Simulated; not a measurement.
```
CELL_PARAMETERS angstrom
      3.93886     3.93886     4.16401
     -3.93886     3.93886    -4.16401
     -3.93886     3.93886     4.16401
ATOMIC_POSITIONS crystal
  Nb 0.50595 0.46777 0.53223
  Nb 0.49405 0.96182 0.03818
  Nb 0.00000 0.46777 0.03818
  Nb 0.00000 0.96182 0.53223
  Na 0.00000 0.43382 0.56618
  K  0.00000 0.98080 0.01920
  Na 0.50000 0.44650 0.05350
  Na 0.50000 0.94650 0.55350
  O  0.24971 0.48037 0.76934
  O  0.25430 0.01607 0.23823
  O  0.74570 0.50746 0.23823
  O  0.75029 0.98095 0.76934
  O  0.24971 0.23066 0.51963
  O  0.25430 0.76177 0.98393
  O  0.75029 0.23066 0.01905
  O  0.74570 0.76177 0.49254
  O  0.53726 0.26441 0.73559
  O  0.46274 0.72715 0.27285
  O  0.00000 0.26441 0.27285
  O  0.00000 0.72715 0.73559
```

Methods: PBE (plane waves to 420 eV, PAW); HSE06 (plane waves to 420 eV, PAW). Geometries and values that name no level are of the first. No spin–orbit coupling; the runs are not spin-polarised; PBE gaps are too small against experiment. Its k-point mesh 4×4×4, Fermi–Dirac width 0.01 eV. HSE06 ran on meshes of its own (3×3×3); its edges and gaps are taken over the mesh and over extra points off it, mostly where PBE has its edges.

Q: Give the composition and order of this alloy cell, and its volume, bond lengths and gap.

A: A 20-atom cell of (K,Na)NbO3 started in the tetragonal polar perovskite structure, site fractions K 0.250, Na 0.750, short-range order -0.33 in the first shell of the mixed sites (0 is random, a negative value favours unlike neighbours), space group I4mm at the end, an ordered arrangement that its symmetry holds.
The volume per atom is 12.92 Å³, the Na–Nb bonds is 3.481 Å on average, from 3.357 to 3.612 (24) and the Nb–O bonds is 2.025 Å on average, from 1.832 to 2.352 (24). The Na–O bonds is 2.668 Å on average, from 2.472 to 2.823 (24), the K–O bonds is 2.856 Å on average, from 2.709 to 2.995 (12) and the PBE gap over the mesh and listed points off it comes out as 1.72 eV. The HSE06 gap (3×3×3 mesh) comes out as 3.02 eV.
